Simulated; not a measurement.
Nb2O5 (C2/m), PBEsol with spin-orbit coupling, rigid bands run with an electronic-structure code. Condition of this run: spin-orbit coupling switched on. Band gap 2.17 eV, N_c = 1.63e19 cm⁻³ and N_v = 2.29e20 cm⁻³ at 300 K, conductivity masses along x (a = (6.43, -1.91, 0.01) Å; b = (6.43, 1.91, 0.01) Å; c = (-0.05, 0.00, 3.96) Å) of 2.13 mₑ (electrons) and 10.7 mₑ (holes). Take k_BT = 0.02585 eV.

Q: What thermal injection velocity √(2k_BT/πm) limits a ballistic channel along the direction named?

A: 3.69e6 cm/s for electrons and 1.64e6 cm/s for holes, a ratio of √(m_h/m_e) = 2.24, for dilute carriers.

Q: A film of it is 3 nm thick, with its normal along the direction named. Estimate the confinement energies in an infinite well.

A: ħ²π²/(2m t²) = 0.376 eV·nm²/(m/mₑ × t²) gives 19.6 meV for electrons and 3.90 meV for holes, so the gap would widen to about 2.19 eV. Finite barriers and nonparabolic bands lower this, and with several valleys or bands the heaviest mass along the normal sets the lowest level, not this average.

Q: Find the intrinsic carrier density and the intrinsic Fermi level.

A: n_i = √(N_c N_v) exp(−E_g/2k_BT) = 6.11e19 × exp(−41.97) = 3.6e1 cm⁻³. The level lies (k_BT/2) ln(N_v/N_c) = 34 meV from mid-gap (positive towards the conduction band). Each 0.1 eV added to the gap lowers n_i by a factor of 6.9.

Rigid bands with the computed gap; masses take one relaxation time for all states.

Computed structure with no diffraction record at hand here (it may be known, metastable or hypothetical): Nb2O5 (C2/m).
